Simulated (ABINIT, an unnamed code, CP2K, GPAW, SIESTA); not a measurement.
# One structure in several programs: BN (P6_3mc, 4 atoms in the cell)

Band-structure calculation.

```xyz
4
Lattice="2.5131 0.0000 0.0000 -1.2565 2.1764 0.0000 0.0000 0.0000 4.1592" Properties=species:S:1:pos:R:3 pbc="T T T"
B      1.2565     0.7255     4.1581
B      0.0000     1.4509     2.0784
N      1.2565     0.7255     2.6007
N      0.0000     1.4509     0.5211
```

Shared settings, as the unnamed code writes them: kpoints.mp_grid.grid = 10 10 6; scf.occupations.method = fermi_dirac; scf.occupations.width = 0.05 eV. Potentials and cutoffs stand in the table.

| code | model | gap along the path (eV) | smallest direct gap (eV) | cutoff |
|---|---|---|---|---|
| SIESTA | GGA PBE, numerical atomic orbitals DZP, PseudoDojo PBE standard norm-conserving potentials (rewritten from UPF to PSML) | 5.21 | 8.57 | grid 300 Ry |
| unnamed code | PBE, PAW files | 5.13 | 8.47 | default |
| CP2K | PBE, GPW, DZVP-MOLOPT-SR-GTH basis, GTH-PBE potentials (GTH_POTENTIALS) | 5.21 | 8.49 | grid 400 Ry |
| GPAW | PBE, GPAW PAW datasets PBE (gpaw-data 1.0.1) | 5.13 | 8.48 | 950 eV |
| ABINIT | PBE, PAW (JTH v2.0 PBE PAW) | 5.11 | 8.46 | 26 Ha |

The spread over the programs that give each value: gap along the path within 0.10 eV; smallest direct gap within 0.11 eV.

SIESTA and CP2K use small atom-centred bases, whose incompleteness enters pressures, forces and empty levels differently from a plane-wave cutoff.

The starting cell comes from a database of computed structures (which also holds hypothetical and non-ambient phases and stackings), without a prior relaxation at this level. Its lattice was rescaled by a random factor within 2.5 % of one.

Left out of this page: Quantum ESPRESSO and FLEUR (not drawn, or without a comparable value).

Keys are those of the unnamed code.
